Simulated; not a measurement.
(SrTiO3)4/(KNbO3)4 cubic perovskite (001) superlattice on SrTiO3 (KNbO3 held in this type, which need not be the stable form; untilted, as the cell's symmetry holds it, where a distortion can lie lower; ending in P4mm with a mean c/a of 1.07, so no longer cubic)

A (001) superlattice of 4 unit cells of SrTiO3 and 4 of KNbO3 (both in the cubic perovskite type), in-plane lattice that of SrTiO3; the cell holds Sr4O24Ti4K4Nb4 (KNbO3 held in this type, which need not be the stable form; untilted, as the cell's symmetry holds it, where a distortion can lie lower; ending in P4mm with a mean c/a of 1.07, so no longer cubic).

Method: PBE (plane waves to 420 eV, PAW). No spin–orbit coupling; the runs are not spin-polarised. Its k-point mesh 9×9×1, Fermi–Dirac width 0.05 eV.

The period is 33.64 Å, the in-plane lattice vector comes out as 3.936 Å and the strain of bulk KNbO3 held on this lattice, in plane and along the normal comes out as -2.23 %, then +0.92 %. The KNbO3 layers of the relaxed superlattice are stretched far more along the normal than that bulk cell, as they have turned polar: their Nb atoms sit well off the centres of their oxygen octahedra along the normal. The band offsets comes out as not given, since the middle of a layer isn't like its bulk (the averaged potential bends, or planes rumple or pair).

```yaml
crystal:
  lattice:
    - [3.93647, 0.00000, 0.00000]
    - [0.00000, 3.93647, 0.00000]
    - [0.00000, 0.00000, 33.63852]
  atoms:
    - { symbol: Sr, position: [0.00000, 0.00000, 0.00770] }
    - { symbol: O, position: [0.50000, 0.50000, 0.00790] }
    - { symbol: Ti, position: [0.50000, 0.50000, 0.06398] }
    - { symbol: O, position: [0.50000, 0.00000, 0.06641] }
    - { symbol: O, position: [0.00000, 0.50000, 0.06641] }
    - { symbol: Sr, position: [0.00000, 0.00000, 0.12400] }
    - { symbol: O, position: [0.50000, 0.50000, 0.12534] }
    - { symbol: Ti, position: [0.50000, 0.50000, 0.18168] }
    - { symbol: O, position: [0.50000, 0.00000, 0.18397] }
    - { symbol: O, position: [0.00000, 0.50000, 0.18397] }
    - { symbol: Sr, position: [0.00000, 0.00000, 0.24146] }
    - { symbol: O, position: [0.50000, 0.50000, 0.24275] }
    - { symbol: Ti, position: [0.50000, 0.50000, 0.29888] }
    - { symbol: O, position: [0.50000, 0.00000, 0.30136] }
    - { symbol: O, position: [0.00000, 0.50000, 0.30136] }
    - { symbol: Sr, position: [0.00000, 0.00000, 0.36028] }
    - { symbol: O, position: [0.50000, 0.50000, 0.36027] }
    - { symbol: Ti, position: [0.50000, 0.50000, 0.41509] }
    - { symbol: O, position: [0.50000, 0.00000, 0.41799] }
    - { symbol: O, position: [0.00000, 0.50000, 0.41799] }
    - { symbol: K, position: [0.00000, 0.00000, 0.47624] }
    - { symbol: O, position: [0.50000, 0.50000, 0.48713] }
    - { symbol: Nb, position: [0.50000, 0.50000, 0.54086] }
    - { symbol: O, position: [0.50000, 0.00000, 0.55025] }
    - { symbol: O, position: [0.00000, 0.50000, 0.55025] }
    - { symbol: K, position: [0.00000, 0.00000, 0.60908] }
    - { symbol: O, position: [0.50000, 0.50000, 0.62018] }
    - { symbol: Nb, position: [0.50000, 0.50000, 0.67388] }
    - { symbol: O, position: [0.50000, 0.00000, 0.68323] }
    - { symbol: O, position: [0.00000, 0.50000, 0.68323] }
    - { symbol: K, position: [0.00000, 0.00000, 0.74214] }
    - { symbol: O, position: [0.50000, 0.50000, 0.75334] }
    - { symbol: Nb, position: [0.50000, 0.50000, 0.80706] }
    - { symbol: O, position: [0.50000, 0.00000, 0.81631] }
    - { symbol: O, position: [0.00000, 0.50000, 0.81631] }
    - { symbol: K, position: [0.00000, 0.00000, 0.87437] }
    - { symbol: O, position: [0.50000, 0.50000, 0.88656] }
    - { symbol: Nb, position: [0.50000, 0.50000, 0.94084] }
    - { symbol: O, position: [0.50000, 0.00000, 0.94957] }
    - { symbol: O, position: [0.00000, 0.50000, 0.94957] }
```
